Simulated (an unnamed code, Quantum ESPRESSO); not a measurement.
A Quantum ESPRESSO input for a self-consistent single point of LuNi4Sn (F-43m, 6 atoms in the cell) (DFT, LDA (PZ), plane waves, PSlibrary ultrasoft (LDA) pseudopotentials):

```fortran
&CONTROL
    calculation = 'scf',
    prefix = 'run',
    outdir = './out',
    pseudo_dir = './',
    tprnfor = .true.,
    tstress = .true.,
/
&SYSTEM
    ibrav = 2,
    A = 6.9643740000,
    nat = 6,
    ntyp = 3,
    ecutwfc = 55,
    ecutrho = 440,
    occupations = 'smearing',
    smearing = 'gauss',
    degauss = 0.0099958,
/
&ELECTRONS
    conv_thr = 1.0e-11,
    mixing_beta = 0.7,
/
ATOMIC_SPECIES
Lu   174.9668  Lu.pz-spdn-rrkjus_psl.1.0.0.UPF
Ni    58.6934  Ni.pz-n-rrkjus_psl.1.0.0.UPF
Sn   118.7100  Sn.pz-dn-rrkjus_psl.1.0.0.UPF
ATOMIC_POSITIONS {angstrom}
Lu    0.0000000000    0.0000000000    0.0000000000
Ni   -4.3512712315    4.3512712315    4.3512712315
Ni   -2.6131027685    4.3512712315    2.6131027685
Ni   -2.6131027685    2.6131027685    4.3512712315
Ni   -4.3512712315    2.6131027685    2.6131027685
Sn   -1.7410935000    1.7410935000    1.7410935000
K_POINTS {automatic}
6 6 6  0 0 0
```

Q: Write the same calculation as an input for the unnamed code.

A: This is the input that was run; spellings and numerical settings could be chosen otherwise.

Unnamed-code input:
```yaml
crystal:
  lattice:
    - [0.000000, 3.482187, 3.482187]
    - [3.482187, 0.000000, 3.482187]
    - [3.482187, 3.482187, 0.000000]
  atoms:
    - { symbol: Lu, position: [0.000000, 0.000000, 0.000000] }
    - { symbol: Ni, position: [0.624790, 0.624790, 0.624790] }
    - { symbol: Ni, position: [0.125630, 0.624790, 0.624790] }
    - { symbol: Ni, position: [0.624790, 0.624790, 0.125630] }
    - { symbol: Ni, position: [0.624790, 0.125630, 0.624790] }
    - { symbol: Sn, position: [0.250000, 0.250000, 0.250000] }
kpoints:
  mp_grid: { grid: [6, 6, 6] }
hamiltonian:
  xc: lda
  pseudopotentials: { paw: { folder: ./paw }, kind: paw }
scf:
  occupations: { method: gaussian, width: 0.136 }
output:
  forces: true
  eigenvalues: true
  stress: true
```

Basis settings and potentials, where a program has them, do not carry over. This input uses DFT, LDA (PW92), plane waves, PAW files made with PBE. LDA parametrisations can differ slightly between programs. Both were run: pressure -10.78 GPa in Quantum ESPRESSO and -9.72 in the unnamed code; largest force 0.010 eV/Å in Quantum ESPRESSO and 0.003 in the unnamed code. The unnamed code's pressure is the one without its finite-basis correction.

On the unnamed code: the starting cell comes from a database of computed structures (which also holds hypothetical and non-ambient phases and stackings), without a prior relaxation at this level. Its lattice was rescaled by a random factor within 2.5 % of one. Spin polarisation is off. With a pressure of about -10 GPa the cell is away from its equilibrium volume at this level.

On Quantum ESPRESSO: the starting cell comes from a database of computed structures (which also holds hypothetical and non-ambient phases and stackings), without a prior relaxation at this level. Its lattice was rescaled by a random factor within 2.5 % of one. Spin polarisation is off. With a pressure of about -11 GPa the cell is away from its equilibrium volume at this level.
